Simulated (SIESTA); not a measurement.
## Several settings converged on InN (P3m1, 4 atoms in the cell)

```
CELL_PARAMETERS angstrom
      1.76115    -3.05040     0.00000
      1.76115     3.05040     0.00000
      0.00000     0.00000     5.67150
ATOMIC_POSITIONS crystal
  In 0.66667 0.33333 0.50882
  In 0.33333 0.66667 0.00000
  N  0.66667 0.33333 0.87900
  N  0.33333 0.66667 0.37900
```

Base method: GGA PBE, numerical atomic orbitals TZP, PseudoDojo PBE standard norm-conserving potentials (rewritten from UPF to PSML) run with SIESTA.

Base settings: XC.functional = GGA; XC.authors = PBE; potentials = PseudoDojo PBE standard; PAO.BasisSize = TZP; PAO.EnergyShift = 0.01 Ry; MeshCutoff = 300 Ry; kgrid.MonkhorstPack = 4 4 2; OccupationFunction = FD; ElectronicTemperature = 580.23 K; MaxSCFIterations = 150.

Core times come from one kind of shared machine, to one figure; runs under 30 s give none.

**The k-point mesh at a smearing width of 0.02 eV**

In this ladder: ElectronicTemperature = 232.09 K.

Only quantities that move along the ladder and can be compared are tabulated.

```tsv
kgrid.MonkhorstPack	free energy less the last step's (meV/atom)	pressure (GPa)	largest difference of a force vector from the last step's (eV/Å)	core time / last (rough)
4 4 2	18.38	8.30	0.057	0.3
6 6 3	3.10	8.05	0.014	0.3
8 8 5	0.47	7.98	0.003	0.5
12 12 7	0.04	7.96	0.000	1
14 14 8	0.00	7.96	0.000	1
```

Coarsest kgrid.MonkhorstPack that holds the free energy within 2 meV/atom of the last step, with all finer ones: 8 8 5; the step before is off by 3.1 meV/atom.

Coarsest kgrid.MonkhorstPack that holds the forces within 0.01 eV/Å of the last step, with all finer ones: 8 8 5; the step before is off by 0.014 eV/Å.

Coarsest kgrid.MonkhorstPack that holds the pressure within 0.05 GPa of the last step, with all finer ones: 8 8 5; the step before is off by 0.10 GPa.

**The width of Fermi-Dirac smearing**

In this ladder: kgrid.MonkhorstPack = 7 7 4.

Narrow widths need finer meshes than wide ones, so the last steps can hold mesh noise.

Only quantities that move along the ladder and can be compared are tabulated; pressure and forces are left out, as mesh noise rules them at narrow widths.

| ElectronicTemperature | free energy less the last step's (meV/atom) |
|---|---|
| 11604.5 K | -223.31 |
| 5802.26 K | -21.15 |
| 3481.36 K | -3.79 |
| 1160.45 K | 0.00 |

Widest ElectronicTemperature that holds the free energy within 5 meV/atom: not settled: the last two steps still differ by 3.8 meV/atom, over half the tolerance, so the ladder does not show it.

**The SCF threshold**

In this ladder: SCF.DM.Tolerance = default; SCF.DM.Converge = false; SCF.H.Converge = false; SCF.FreeE.Converge = true.

The mesh stays at the base's, so the ladder's end is converged at best in this setting alone.

Only quantities that move along the ladder and can be compared are tabulated.

| SCF.FreeE.Tolerance | free energy less the last step's (meV/atom) | pressure (GPa) | largest difference of a force vector from the last step's (eV/Å) |
|---|---|---|---|
| 1.0E-01 eV | 9.53 | 7.56 | 0.008 |
| 1.0E-03 eV | 0.04 | 8.22 | 0.003 |
| 1.0E-05 eV | 0.00 | 8.24 | 0.000 |
| 1.0E-07 eV | 0.00 | 8.26 | 0.000 |
| 1.0E-10 eV | 0.00 | 8.26 | 0.000 |
| 1.0E-12 eV | 0.00 | 8.26 | 0.000 |

Coarsest SCF.FreeE.Tolerance that holds the free energy within 5 meV/atom of the last step, with all finer ones: 1.0E-03 eV; the step before is off by 9.5 meV/atom.

Coarsest SCF.FreeE.Tolerance that holds the forces within 0.005 eV/Å of the last step, with all finer ones: 1.0E-03 eV; the step before is off by 0.008 eV/Å.

Coarsest SCF.FreeE.Tolerance that holds the pressure within 0.05 GPa of the last step, with all finer ones: 1.0E-03 eV; the step before is off by 0.70 GPa.

On the base run: the starting cell has typed, rounded lattice constants, without a prior relaxation at this level. Its lattice was rescaled by up to half a per cent. One atom was moved a little off its site on purpose. Values carry the incompleteness of an atom-centred basis. In the base run, with a pressure of about 8 GPa the cell is away from its equilibrium volume at this level. The run gives no clean gap (levels at the Fermi energy touch, overlap or are partly filled at this smearing), which alone does not show that the compound is a metal. Without a gap this mesh is coarse (it stands for a supercell whose shortest vector is 11 Å).

Left out of this page: 2 runs of the series outside the window shown, repeating another row's setting, or not comparable.
